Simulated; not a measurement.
**Cohesive energy of stishovite (SiO2) at several levels of theory**

No measured value is used here.

```
level (code)     value (eV/atom)  cell (Å³/atom)
---------------  ---------------  --------------
LDA                 [?]            7.66
PBE                6.19            8.05
PBEsol              [?]            7.86
r²SCAN             6.33            7.79
HSE06              6.10            7.75
PBE0               6.09            7.75
```

Task: Complete the blanks.

Result: 
- LDA, value (eV/atom): 7.43
- PBEsol, value (eV/atom): 6.69

Each level is taken at its own relaxed cell. Cutoffs and k meshes differ between the levels. The program's density-functional and Hartree–Fock values are scalar-relativistic unless marked +SOC, with PAW data made under PBE.
